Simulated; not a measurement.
# KNbO$_{3}$ (space group P4mm, No. 99)

```cif
data_KNbO3
_chemical_formula_sum 'Nb1 K1 O3'
_space_group_name_H-M_alt 'P4mm'
_space_group_IT_number 99
_space_group_name_Hall 'P 4 -2'
_cell_length_a 3.99268
_cell_length_b 3.99268
_cell_length_c 4.22274
_cell_angle_alpha 90.000
_cell_angle_beta 90.000
_cell_angle_gamma 90.000
loop_
_atom_site_label
_atom_site_type_symbol
_atom_site_symmetry_multiplicity
_atom_site_Wyckoff_symbol
_atom_site_fract_x
_atom_site_fract_y
_atom_site_fract_z
_atom_site_occupancy
Nb1 Nb 1 b 0.50000 0.50000 0.45861 1
K1 K 1 a 0.00000 0.00000 0.94096 1
O1 O 1 b 0.50000 0.50000 0.89285 1
O2 O 2 c 0.00000 0.50000 0.40679 1
```

All numbers come from PBE, no spin-orbit coupling. Γ-centred 8×8×8 mesh, Fermi–Dirac width 0.05 eV.

```yaml
volume_per_atom: 13.46 Å³
density: 4.44 g/cm³
band_gap: "1.60 eV (uncertain: the edges found on the path are not clean extrema)"
total_energy: -1559.517 eV/atom (σ→0; compares only within this code and set-up)
```

Stability against distortions was not tested. This is not the structure that KNbO3 has at room temperature and ambient pressure.
